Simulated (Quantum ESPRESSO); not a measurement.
Output of a Quantum ESPRESSO run (abridged):

```
     Message from routine setup:
     using ibrav=0 with symmetry is DISCOURAGED, use correct ibrav instead
     G-vector sticks info
     --------------------
     sticks:   dense  smooth     PW     G-vecs:    dense   smooth      PW
     Sum         847     673    211                16265    11575    1989

     bravais-lattice index     =            0
     lattice parameter (alat)  =       7.8202  a.u.
     unit-cell volume          =     338.1710 (a.u.)^3
     number of atoms/cell      =            2
     number of atomic types    =            2
     number of electrons       =        18.00
     number of Kohn-Sham states=           13
     kinetic-energy cutoff     =      40.0000  Ry
     charge density cutoff     =     200.0000  Ry
     scf convergence threshold =      1.0E-10
     mixing beta               =       0.7000
     number of iterations used =            8  plain     mixing
     Exchange-correlation=  SLA  PZ   NOGX NOGC
                           (   1   1   0   0   0   0   0)

     crystal axes: (cart. coord. in units of alat)
               a(1) = (   0.000000   0.707107   0.707107 )
               a(2) = (   0.707107   0.000000   0.707107 )
               a(3) = (   0.707107   0.707107   0.000000 )

     reciprocal axes: (cart. coord. in units 2 pi/alat)
               b(1) = ( -0.707107  0.707107  0.707107 )
               b(2) = (  0.707107 -0.707107  0.707107 )
               b(3) = (  0.707107  0.707107 -0.707107 )

     ./in_lda_v1.4.uspp.F.UPF
     Pseudo is Ultrasoft + core correction, Zval = 13.0
     Using radial grid of  889 points,  6 beta functions with:
     Q(r) pseudized with  6 coefficients,  rinner =    1.400   1.400   1.400
                                                       1.400   1.400

     ./p_lda_v1.5.uspp.F.UPF
     Pseudo is Ultrasoft + core correction, Zval =  5.0
     Using radial grid of  903 points,  6 beta functions with:
     Q(r) pseudized with  8 coefficients,  rinner =    1.300   1.300   1.300
                                                       1.300   1.300

     atomic species   valence    mass     pseudopotential
     In               13.00   114.81800     In( 1.00)
     P                 5.00    30.97380     P ( 1.00)

     24 Sym. Ops. (no inversion) found

   Cartesian axes

     site n.     atom                  positions (alat units)
         1        In     tau(   1) = (   0.0000000   0.0000000   0.0000000  )
         2        P      tau(   2) = (   0.3535534   0.3535534   0.3535534  )

     number of k points=    20  Fermi-Dirac smearing, width (Ry)=  0.0015
                       cart. coord. in units 2pi/alat
        k(    1) = (   0.0000000   0.0000000   0.0000000), wk =   0.0058309
        k(    2) = (   0.1010153   0.1010153  -0.1010153), wk =   0.0466472
        k(    3) = (   0.2020305   0.2020305  -0.2020305), wk =   0.0466472
   [... 17 lines left out ...]

     Dense  grid:    16265 G-vectors     FFT dimensions: (  36,  36,  36)

     Smooth grid:    11575 G-vectors     FFT dimensions: (  32,  32,  32)

     Initial potential from superposition of free atoms

     starting charge      16.4999, renormalised to      18.0000

     Self-consistent Calculation

     iteration #  1     ecut=    40.00 Ry     beta= 0.70
     Davidson diagonalization with overlap
     ethr =  1.00E-02,  avg # of iterations =  4.2

     total energy              =    -147.36714227 Ry
     estimated scf accuracy    <       2.60864855 Ry

     iteration #  2     ecut=    40.00 Ry     beta= 0.70
     Davidson diagonalization with overlap
     ethr =  1.00E-02,  avg # of iterations =  2.0

     total energy              =    -148.40054341 Ry
     estimated scf accuracy    <       1.55300459 Ry

     iteration #  3     ecut=    40.00 Ry     beta= 0.70
     Davidson diagonalization with overlap
     ethr =  8.63E-03,  avg # of iterations =  2.0

     total energy              =    -148.69965859 Ry
     estimated scf accuracy    <       0.02081015 Ry

   [... 5 blocks of this kind left out ...]

     iteration #  9     ecut=    40.00 Ry     beta= 0.70
     Davidson diagonalization with overlap
     ethr =  6.15E-11,  avg # of iterations =  2.8

     total energy              =    -148.70312414 Ry
     estimated scf accuracy    <          3.2E-10 Ry

     iteration # 10     ecut=    40.00 Ry     beta= 0.70
     Davidson diagonalization with overlap
     ethr =  1.79E-12,  avg # of iterations =  5.0

     End of self-consistent calculation

          k = 0.0000 0.0000 0.0000 (  1459 PWs)   bands (ev):

    -7.3773  -7.3773  -7.3773  -7.2205  -7.2205  -4.8109   6.7942   6.7942
     6.7942   7.2733  10.7333  10.7333  10.7333

          k = 0.1010 0.1010-0.1010 (  1432 PWs)   bands (ev):

    -7.4023  -7.3672  -7.3672  -7.2199  -7.2199  -4.5743   4.8969   6.5487
     6.5487   8.3461  10.9696  11.0871  11.0871

   [... 18 blocks of this kind left out ...]

     the Fermi energy is     7.0447 ev

!    total energy              =    -148.70312414 Ry
     estimated scf accuracy    <          3.4E-12 Ry
     smearing contrib. (-TS)   =      -0.00000000 Ry
     internal energy E=F+TS    =    -148.70312414 Ry

     The total energy is F=E-TS. E is the sum of the following terms:
     one-electron contribution =     -55.63567081 Ry
     hartree contribution      =      39.92945707 Ry
     xc contribution           =     -43.14451007 Ry
     ewald contribution        =     -89.85240033 Ry

     convergence has been achieved in  10 iterations

     Forces acting on atoms (cartesian axes, Ry/au):

     atom    1 type  1   force =     0.00000000    0.00000000    0.00000000
     atom    2 type  2   force =    -0.00000000   -0.00000000   -0.00000000

     Total force =     0.000000     Total SCF correction =     0.000000

          total   stress  (Ry/bohr**3)                   (kbar)     P=      -15.89
  -0.00010802   0.00000000  -0.00000000          -15.89        0.00       -0.00
  -0.00000000  -0.00010802   0.00000000           -0.00      -15.89        0.00
   0.00000000   0.00000000  -0.00010802            0.00        0.00      -15.89

   JOB DONE.
```

Write an input that gives this output.

Other spellings and defaults could give the same log, and not every line can be read from it. The input that was run (DFT, LDA (PZ), plane waves, GBRV 1.5 ultrasoft (LDA) pseudopotentials):

```fortran
&control
  calculation = 'scf',
  prefix = 'InP',
  outdir = './tmp/',
  pseudo_dir = './',
  tprnfor = .true.,
  tstress = .true.,
/
&system
  ibrav = 0,
  nat = 2,
  ntyp = 2,
  ecutwfc = 40,
  ecutrho = 200,
  occupations = 'smearing',
  smearing = 'fd',
  degauss = 0.00147,
/
&electrons
  conv_thr = 1.0d-10,
/
ATOMIC_SPECIES
In   114.8180  in_lda_v1.4.uspp.F.UPF
P     30.9738  p_lda_v1.5.uspp.F.UPF
CELL_PARAMETERS angstrom
   0.0000000000     2.9261950000     2.9261950000
   2.9261950000     0.0000000000     2.9261950000
   2.9261950000     2.9261950000     0.0000000000
ATOMIC_POSITIONS crystal
In    0.0000000000    0.0000000000    0.0000000000
P     0.2500000000    0.2500000000    0.2500000000
K_POINTS automatic
7 7 7  0 0 0
```

The starting cell has typed, rounded lattice constants, without a prior relaxation at this level. Its lattice was rescaled by up to half a per cent.
